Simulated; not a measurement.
The parent structure is Sn in the diamond structure (space group Fd-3m, No. 227; a = 6.6562 Å; relaxed with 0.1 eV smearing). Axes: x, y, z lie along the cube axes.

Calculations: PBE, no spin-orbit coupling.

Perturbation: the cell is stretched by 1.00 % along z with no lateral relaxation, atoms relaxed at fixed cell.

**Question.** Predict the stress tensor and what it implies for the stiffness.

**Answer.** Stress of the strained cell less that of the base (GPa, compression positive):
```
  -0.25    0.00    0.00
   0.00   -0.25    0.00
   0.00    0.00   -0.54
```

Then −Δσ_ii/ε with ε = 0.0100 gives relaxed-ion elastic constants: C33 ≈ 54 GPa, C13 ≈ 25 GPa and C23 ≈ 25 GPa.

Stability against distortions was not tested.
